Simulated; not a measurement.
**Response to strain in MgSe**

Consider MgSe in the rock salt structure (space group Fm-3m, No. 225; a = 5.5080 Å). Axes: x, y, z lie along the cube axes.

Strains are applied to the cell and any free atomic positions relax.

Level of theory: PBE, PAW, cutoff 420 eV, spin-orbit coupling left out.

Notes on the quantities. energy relative to the base: free energy F.

| uniaxial strain ε_zz (%) | energy relative to the base (meV/atom) |
|---|---|
| -3 | 7.6 |
| -2.5 | 5.2 |
| -2 | 3.2 |
| -1.5 | ? |
| -1 | 0.8 |
| -0.5 | 0.2 |
| 0 | 0.0 |

### Question
Fit ΔE = Aε² + Bε³ (ε in %) to the rows shown and predict the withheld row.

### Answer
Least squares on the printed values gives A = 0.738 and B = -0.036 meV/atom (largest residual 0.0 meV/atom); this predicts 1.8 meV/atom, and the run gives 1.8 meV/atom, in agreement.

Whether these cells are dynamically stable was not tested.
